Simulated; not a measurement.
Consider TaN (space group P-6m2, No. 187; a = 2.936 Å, c = 2.885 Å). Axes: x lies along a and z along c of the hexagonal cell.

Calculations: Kohn–Sham DFT with the r2SCAN functional, run with PAW and 500 eV plane waves, without spin-orbit coupling, earlier PAW set.

Base values:

The pressure is 0.0 GPa and the volume per atom is 10.77 Å³. The band gap comes out as zero.

Modification: biaxial strain −0.69 %, plane normal [001], relaxed out of plane (Cartesian); in-plane vectors clamped, the third vector and the atoms free.

Question: How does this affect the pressure?

Answer: The pressure (mean of the normal stresses, compression positive) goes from zero to 4.0 GPa.

Question: What happens to the volume per atom?

Answer: The volume per atom decreases by 0.12 Å³, from 10.77 Å³ to 10.65 Å³.

Question: What happens to the band gap?

Answer: The band gap stays zero.

A case with no gap was solved on a k-mesh chosen for an insulator, which is coarse for it. With Ta present, leaving out spin-orbit coupling can change the band edges. No phonon test of stability was made. The final runs are not spin-polarised. This is not the structure that TaN has at room temperature and ambient pressure.
